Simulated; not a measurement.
Take Zr in the hcp (Mg type) structure (space group P6_3/mmc, No. 194; relaxed with 0.1 eV smearing) as the base.

```
CELL_PARAMETERS angstrom
      3.24431     0.00000     0.00000
     -1.62215     2.80965     0.00000
      0.00000     0.00000     5.15800
ATOMIC_POSITIONS crystal
  Zr 0.33333 0.66667 0.75000
  Zr 0.66667 0.33333 0.25000
```

Cartesian axes are those of the cell as printed.

Level of theory: DFT with r2SCAN, PAW potentials and a 500 eV plane-wave cutoff, no spin-orbit coupling.

Strains are applied to the cell and any free atomic positions relax.

One change was made to it. Results:

| quantity | base | after |
|---|---|---|
| energy relative to the base (free energy F) | 0 meV/atom | +3.5 meV/atom |
| pressure (mean of the normal stresses, compression positive) | 0.0 GPa | 1.3 GPa |

### Question
What was done to the base?
(A) strain tensor (xx, yy, zz, yz, xz, xy) = (−0.71, −0.48, −0.12, −1.32, −0.82, +0.10) %
(B) isotropic strain +1.25 %
(C) uniaxial strain ε_zz = +1.29 %
(D) isotropic strain +0.89 %

### Answer
A, strain tensor (xx, yy, zz, yz, xz, xy) = (−0.71, −0.48, −0.12, −1.32, −0.82, +0.10) %. For comparison, the energy relative to the base in the other runs: isotropic strain +0.89 % gives +4.8 meV/atom; uniaxial strain ε_zz = +1.29 % gives +2.0 meV/atom; isotropic strain +1.25 % gives +9.5 meV/atom.

Whether these cells are dynamically stable was not tested. The final runs are not spin-polarised.
